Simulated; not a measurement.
The parent structure is SnO (space group P4/nmm, No. 129; a = 3.769 Å, c = 4.557 Å; layered, stacked along the Cartesian z axis; relaxed with 0.1 eV smearing). Axes: x, y, z lie along a, b, c of the conventional cell.

Computed with PBEsol-D3(BJ) (plane waves to 420 eV, PAW, no spin-orbit coupling).

Before the change:

| Property | Value |
|---|---|
| Pressure | 0.0 GPa |
| Shortest interatomic distance | 221.1 pm |

Perturbation: tensile biaxial strain of 1.02 % in the plane normal to [001], as in epitaxy on a mismatched substrate; the out-of-plane cell vector and the atoms relax.

Question: What does the calculation give for the out-of-plane strain, pressure and shortest interatomic distance after the change?

Answer: The out-of-plane strain is -0.67 %; the pressure (mean of the normal stresses, compression positive) goes from zero to -1.2 GPa; the shortest interatomic distance rises by 0.9 pm, from 221.1 pm to 222.0 pm.

Stability against distortions was not tested. The final runs are not spin-polarised.

The program is an electronic-structure code.
